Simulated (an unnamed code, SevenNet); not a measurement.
For ZrSiO4 (I4₁/amd, No. 141), the machine-learned potential SevenNet-0 (trained on PBE and PBE+U data) gives:

```
Property              Result
-------------------  -------
lattice parameter a  6.709 Å
lattice parameter c  6.039 Å
```

What does r²SCAN in the unnamed code (PAW) give for the same quantities?


- lattice constant a: 6.623 Å (falls by 1.3 %)
- lattice parameter c: 5.989 Å (shrinks by 0.8 %)

Changes are worked out from the printed values.

Unless a cell is named, each level is at its own relaxed cell (SevenNet-0 11.32, r²SCAN 10.95 Å³/atom).

The unnamed code's density-functional and Hartree–Fock values are scalar-relativistic unless marked +SOC, with PAW data made under PBE.

The unnamed code is a program for electronic structure.
